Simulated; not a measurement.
O vacancy (broken-bond start) in metastable alpha Ga2O3: one set of geometries, relaxed with PBE, evaluated (PAW, plane waves to 420 eV, 500 eV under r2SCAN) with PBE, r2SCAN.

Details: 120-site cell; 2×2×2 Γ-centred k-points; start: the O site; a neighbour pushed 0.95 Å away from the vacancy; not converged in cell size; relaxed from one start, so a lower configuration may exist; flagged in the runs: a host whose relaxation on this sampling wasn't shown to rest.

| quantity | PBE | r2SCAN |
|---|---|---|
| host gap (eV) | 2.40 | [?] |
| ε(+2/+1) above the VBM (eV) | not bound | not settled |
| ε(+1/0) above the VBM (eV) | not bound | not settled |
| neutral formation energy against O2 molecule in a box (eV) | 4.49 | [?] |

Q: Given the lower rungs, what does r2SCAN give?

A: 
- host gap (eV), r2SCAN: 3.08
- neutral formation energy against O2 molecule in a box (eV), r2SCAN: 5.31

"Not bound" means that the carrier spreads over host band states in this cell; a shallow level, bound over tens of ångströms, can't be resolved here.

The program is a code for electronic structure.
